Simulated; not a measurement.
The parent structure is Pt in the fcc (Cu type) structure (space group Fm-3m, No. 225; a = 3.972 Å; relaxed with 0.1 eV smearing). Axes: x, y, z lie along the cube axes.

Level of theory: DFT with PBE, PAW potentials and a 420 eV plane-wave cutoff, without spin-orbit coupling, earlier PAW set.

Strains are applied to the cell and any free atomic positions relax; under biaxial strain the out-of-plane vector relaxes too.

One change was made to it. Results:

| quantity | base | after |
|---|---|---|
| energy relative to the base (free energy F) | 0 meV/atom | +52 meV/atom |
| pressure | 0.0 GPa | 18.5 GPa |

**Question.** What was done to the base?
A) biaxial strain −1.46 %, plane normal [001], relaxed out of plane
B) tensor shear ε_xz = −1.91 %
C) isotropic strain +1.49 %
D) isotropic strain −2.08 %

**Answer.** D, isotropic strain −2.08 %. For comparison, the energy relative to the base in the other runs: isotropic strain +1.49 % gives +23 meV/atom; tensor shear ε_xz = −1.91 % gives +5.3 meV/atom; biaxial strain −1.46 %, plane normal [001], relaxed out of plane gives +5.0 meV/atom.

Stability against distortions was not tested. All final runs are without spin polarisation. Pt lies near a magnetic instability that expansion can trigger; it was not tested.
